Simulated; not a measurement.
Starting structure for NH3 on the 1x1 (111) surface of fcc Pt, one in a 2x2 cell, started at the site 'bridge Pt-Pt (span 2.8 Å)'.

```yaml
crystal:
  lattice:
    - [5.61443, 0.00000, 0.00000]
    - [-2.80721, 4.86224, 0.00000]
    - [0.00000, 0.00000, 26.00000]
  atoms:
    - { symbol: Pt, position: [0.16667, 0.33333, 0.36788] }
    - { symbol: Pt, position: [0.16667, 0.83333, 0.36788] }
    - { symbol: Pt, position: [0.66667, 0.33333, 0.36788] }
    - { symbol: Pt, position: [0.66667, 0.83333, 0.36788] }
    - { symbol: Pt, position: [0.33333, 0.16667, 0.45641] }
    - { symbol: Pt, position: [0.33333, 0.66667, 0.45641] }
    - { symbol: Pt, position: [0.83333, 0.16667, 0.45641] }
    - { symbol: Pt, position: [0.83333, 0.66667, 0.45641] }
    - { symbol: Pt, position: [0.00000, 0.00000, 0.54359] }
    - { symbol: Pt, position: [0.00000, 0.50000, 0.54359] }
    - { symbol: Pt, position: [0.50000, 0.00000, 0.54359] }
    - { symbol: Pt, position: [0.50000, 0.50000, 0.54359] }
    - { symbol: Pt, position: [0.16667, 0.33333, 0.63212] }
    - { symbol: Pt, position: [0.16667, 0.83333, 0.63212] }
    - { symbol: Pt, position: [0.66667, 0.33333, 0.63212] }
    - { symbol: Pt, position: [0.66667, 0.83333, 0.63212] }
    - { symbol: N, position: [0.16667, 0.08333, 0.71520] }
    - { symbol: H, position: [0.33409, 0.08333, 0.72981] }
    - { symbol: H, position: [0.16667, 0.25076, 0.72981] }
    - { symbol: H, position: [0.99924, 0.91591, 0.72981] }
```

Calculation: PBE with D3(BJ) dispersion (plane waves to 420 eV, PAW).

Set-up: 20 atoms, 6.9 Å thick at the start under the adsorbate (thin: gaps and levels are the slab's own); mesh 6x6x1; 0.1 eV smearing; dipole correction on; 8 atoms held, the rest relaxed; no symmetry held; no spin, no spin-orbit, no U. Held atoms (counted from 1): 1, 2, 3, 4, 5, 6, 7, 8.

**Question.** Which atoms move most when this structure relaxes, how far, and what energy is gained?

**Answer.** the energy falls by 0.86 eV. At the end it is bonded to Pt. In D3-corrected PBE it is, or lies within 0.03 eV of, the lowest of the starts that converged. Moves over a fifth of the largest (Å, atoms counted from 1):

| atom | Δx | Δy | Δz |
|---|---|---|---|
| H19 | -0.73 | 1.24 | -0.12 |
| N17 | -0.70 | 1.21 | -0.05 |
| H18 | -0.67 | 1.23 | -0.12 |
| H20 | -0.71 | 1.18 | -0.12 |

Path of the relaxation:

| step | E − E_final (eV) | largest force component (eV/Å) |
|---|---|---|
| 1 | 0.864 | 0.840 |
| 3 | 0.660 | 0.316 |
| 6 | 0.426 | 0.925 |
| 8 | 0.201 | 0.528 |
| 10 | 0.081 | 0.234 |
| 12 | 0.020 | 0.174 |
| 15 | 0.000 | 0.102 |
| 17 | 0.000 | 0.002 |
